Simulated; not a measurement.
**rock-salt TiN (1 1 1) on silicon (1 1 1) (film strained to the substrate, faces as cut)**

A periodic stack without vacuum, rock-salt TiN (1 1 1) on silicon (1 1 1) (film strained to the substrate, faces as cut): substrate slab Si40, film N28Ti28, surface cells [[0, -2], [2, -2]] and [[1, -3], [3, -2]], film strained by -2.6 and -2.6 %, faces Si/Si and N/Ti as cut (like faces can put a slab off its formula).

The start was prepared with a machine-learned potential, and the result is one local minimum, with the in-plane cell held and forces under 0.04 eV/Å; the film can end far from its bulk form.

The numbers are results of PBE (plane waves to 420 eV, PAW), not measurements. Scalar-relativistic, without spin–orbit coupling; the runs are not spin-polarised; PBE gaps are too small against experiment. Its k-point mesh 4×4×1, Fermi–Dirac width 0.05 eV.

The interface area comes out as 51.8 Å² and the period comes out as 25.37 Å. The height gaps between the outermost atoms at the two interfaces are 0.58 and 1.96 Å (the first is set by one Si and one N atom that stand out of their layers, which lie further apart), the Si–Ti contacts across the interfaces within 1.22 times the sum of covalent radii comes out as 25, mean 2.77 Å and the N–Si contacts across the interfaces within 1.22 times the sum of covalent radii is 7, mean 1.81 Å.

```
Ti7N7Si10
1.0
    7.73444     0.00035     0.14320
    3.86748     6.69946     0.04076
   -0.32293     0.15864    25.36396
Si N Ti
40 28 28
Direct
  0.65383   0.94715   0.05428
  0.11039   0.00514   0.05307
  0.59828   0.45850   0.05378
  0.11941   0.47172   0.09088
  0.93566   0.37668   0.04159
  0.40111   0.28550   0.04195
  0.02504   0.75204   0.04172
  0.45482   0.80214   0.04730
  0.29024   0.64740   0.18665
  0.76942   0.63932   0.18884
  0.29785   0.11944   0.18703
  0.78782   0.13461   0.18259
  0.62846   0.96427   0.15028
  0.11678   0.97660   0.14894
  0.61737   0.46444   0.14985
  0.11875   0.46915   0.17966
  0.95476   0.29442   0.30947
  0.45472   0.30284   0.30722
  0.94800   0.80434   0.30882
  0.44539   0.80340   0.31844
  0.28627   0.64337   0.28029
  0.77319   0.63676   0.28323
  0.29307   0.12435   0.28070
  0.78677   0.13415   0.27591
  0.61173   0.97195   0.43495
  0.10086   0.96534   0.44584
  0.62345   0.46441   0.43571
  0.11917   0.46492   0.42575
  0.95434   0.28808   0.40343
  0.45721   0.30073   0.40054
  0.94456   0.80560   0.40252
  0.43700   0.80540   0.41163
  0.33462   0.57613   0.55664
  0.81547   0.66024   0.55551
  0.26796   0.15328   0.55667
  0.75205   0.16571   0.58195
  0.61213   0.99583   0.52776
  0.15396   0.92491   0.54530
  0.66711   0.45703   0.52868
  0.13127   0.46788   0.51646
  0.99803   0.98398   0.60489
  0.60876   0.10100   0.62606
  0.18377   0.22981   0.62275
  0.73927   0.36749   0.62633
  0.31420   0.52789   0.62396
  0.88179   0.66123   0.62240
  0.45586   0.80901   0.62810
  0.50248   0.57282   0.71877
  0.07675   0.71160   0.71670
  0.65084   0.85284   0.71782
  0.21923   0.99860   0.71781
  0.79466   0.13735   0.71830
  0.35957   0.28279   0.71820
  0.93324   0.42557   0.71679
  0.97980   0.18775   0.81616
  0.54969   0.33148   0.81665
  0.12195   0.47227   0.81658
  0.69447   0.61568   0.81635
  0.26542   0.76036   0.81650
  0.83779   0.89949   0.81613
  0.40926   0.04446   0.81668
  0.45463   0.80584   0.91468
  0.02689   0.94545   0.91429
  0.59405   0.09366   0.91442
  0.17013   0.23275   0.91545
  0.74220   0.37837   0.91414
  0.31125   0.52194   0.91552
  0.88145   0.66271   0.91542
  0.27310   0.76001   0.66866
  0.83943   0.89881   0.66851
  0.41996   0.03975   0.66626
  0.98372   0.19103   0.66750
  0.54672   0.33544   0.67307
  0.12526   0.47266   0.66573
  0.69086   0.61208   0.66454
  0.74529   0.37566   0.76617
  0.30800   0.52507   0.76698
  0.88790   0.66077   0.76516
  0.45669   0.80733   0.76651
  0.02655   0.94796   0.76656
  0.59911   0.09548   0.76688
  0.17422   0.23350   0.76595
  0.21642   0.99681   0.86607
  0.78855   0.13944   0.86585
  0.35850   0.28075   0.86631
  0.92958   0.42826   0.86605
  0.50268   0.56723   0.86620
  0.07708   0.70959   0.86603
  0.64577   0.85483   0.86631
  0.68920   0.61082   0.96387
  0.25981   0.76492   0.96399
  0.83225   0.90026   0.95887
  0.41239   0.03985   0.96420
  0.97989   0.18425   0.95886
  0.54888   0.33169   0.95861
  0.12061   0.47244   0.96319
```
